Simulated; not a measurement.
# A computed series for K2Te: response to strain

Take K2Te in the anti-fluorite structure (space group Fm-3m, No. 225) as the base.

```cif
data_K2Te
_chemical_formula_sum 'K2 Te1'
_space_group_name_H-M_alt 'P 1'
_space_group_IT_number 1
_cell_length_a 5.72114
_cell_length_b 5.72114
_cell_length_c 5.72114
_cell_angle_alpha 60.000
_cell_angle_beta 60.000
_cell_angle_gamma 60.000
loop_
_space_group_symop_operation_xyz
  'x, y, z'
loop_
_atom_site_label
_atom_site_type_symbol
_atom_site_fract_x
_atom_site_fract_y
_atom_site_fract_z
_atom_site_occupancy
K1 K 0.25000 0.25000 0.25000 1
K2 K 0.75000 0.75000 0.75000 1
Te1 Te 0.00000 0.00000 0.00000 1
```

Strains are applied to the cell and any free atomic positions relax.

The values are results of DFT with PBEsol, PAW potentials and a 420 eV plane-wave cutoff, scalar-relativistic without spin-orbit coupling, not measurements.

Candidates:
(a) isotropic strain +1.50 %
(b) isotropic strain +1.00 %
(c) isotropic strain −1.00 %
(d) isotropic strain −1.50 %

Base values:

| Item | Result |
|---|---|
| Band gap | 2.16 eV |

Question: Order them by band gap, lowest first.

Answer: (a) isotropic strain +1.50 % (2.07 eV), (b) isotropic strain +1.00 % (2.10 eV), (c) isotropic strain −1.00 % (2.23 eV), (d) isotropic strain −1.50 % (2.26 eV)

With Te present, leaving out spin-orbit coupling can change the band edges. No phonon test of stability was made.
